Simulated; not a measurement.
System: Ca₂ZnN₂ (I4/mmm, No. 139). Method: LDA (plane waves, PAW).

Settings: plane-wave cutoff 500 eV, 16×16×16 k mesh, gaussian smearing 0.02 eV, scalar-relativistic PAW data made under PBE.

Cell (relaxed at this level):

```cif
data_Ca4N4Zn2
_chemical_formula_sum 'Zn2 Ca4 N4'
_space_group_name_H-M_alt 'I4/mmm'
_space_group_IT_number 139
_space_group_name_Hall '-I 4 2'
_cell_length_a 3.50007
_cell_length_b 3.50007
_cell_length_c 12.29337
_cell_angle_alpha 90.000
_cell_angle_beta 90.000
_cell_angle_gamma 90.000
loop_
_atom_site_label
_atom_site_type_symbol
_atom_site_symmetry_multiplicity
_atom_site_Wyckoff_symbol
_atom_site_fract_x
_atom_site_fract_y
_atom_site_fract_z
_atom_site_occupancy
Zn1 Zn 2 a 0.00000 0.00000 0.00000 1
Ca1 Ca 4 e 0.00000 0.00000 0.33696 1
N1 N 4 e 0.00000 0.00000 0.14626 1
```
(The calculation used a cell of 5 atoms; values per cell refer to that cell.)

Q: Predict the band gap.

A: 
- band gap = 0.61 eV (on the SCF k mesh)

Measured, for comparison: band gap 1.6 eV (temperature not stated, no zero-point or thermal correction; as tabulated in Kumar and Gautam (2023), arXiv:2209.12458). Computed (rounded) less measured: band gap -0.99 eV.

Note: the volume lies 7 % below that of the published cell.

The computed numbers hold no vibrational or temperature effects.

The program is an electronic-structure code.
